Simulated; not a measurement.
An input (PBEsol/PAW, scalar-relativistic without spin-orbit coupling):

Input:
```yaml
crystal:
  lattice:
    - [-5.2123213694, 5.2123213694, 5.2123213694]
    - [5.2123213694, -5.2123213694, 5.2123213694]
    - [7.8184820541, 7.8184820541, -2.6061606847]
  atoms:
    - { symbol: K, position: [0, 0, 0] }
    - { symbol: K, position: [0, 0.5, 0] }
    - { symbol: K, position: [0.5, 0, 0] }
    - { symbol: K, position: [0.5, 0.5, 0] }
    - { symbol: K, position: [0.3333333333, 0.3333333333, 0.3333333333] }
    - { symbol: K, position: [0.1666666667, 0.1666666667, 0.6666666667] }
    - { symbol: K, position: [0.3333333333, 0.8333333333, 0.3333333333] }
    - { symbol: K, position: [0.1666666667, 0.6666666667, 0.6666666667] }
    - { symbol: K, position: [0.8333333333, 0.3333333333, 0.3333333333] }
    - { symbol: K, position: [0.6666666667, 0.1666666667, 0.6666666667] }
    - { symbol: K, position: [0.8333333333, 0.8333333333, 0.3333333333] }
    - { symbol: K, position: [0.6666666667, 0.6666666667, 0.6666666667] }
    - { symbol: Li, position: [0, 0.0833333333, 0.25] }
basis: { ecutwfc: 420, ecutrho_ratio: 4, xc_grid: 2, fft_grid_basis: typed }
kpoints: { mp_grid: { grid: [4, 4, 3] } }
hamiltonian:
  xc: pbesol
  dispersion: none
  pseudopotentials: { kind: paw }
scf: { occupations: { method: fermi_dirac, width: 0.05 }, convergence: { dr2_threshold: 0.0000000013 } }
relax: { f_tol: 0.02, max_steps: 45 }
output: { forces: true, stress: true }
checkpoint: { write: state.ck, write_every: 1000 }
```

### Question
Which symmetry and how many k-points will the program report, and about how many plane waves at Γ?

### Answer
Space group P1 (ITA 1) with 1 operations, k-points 26 of 48, and 16593 plane waves at Γ.

The cell is small, so the values are those of an ordered compound at a high defect concentration; dilute-limit values will differ. The defect started on a site of no symmetry, so the identity is the only operation and symmetry holds no atom in place during the relaxation. The cell was made from K in the bcc (W type) structure (space group Im-3m, No. 229) by this change: Li interstitial (started 2.63 Å from the nearest host atom). The defect cell is not spin-polarised.
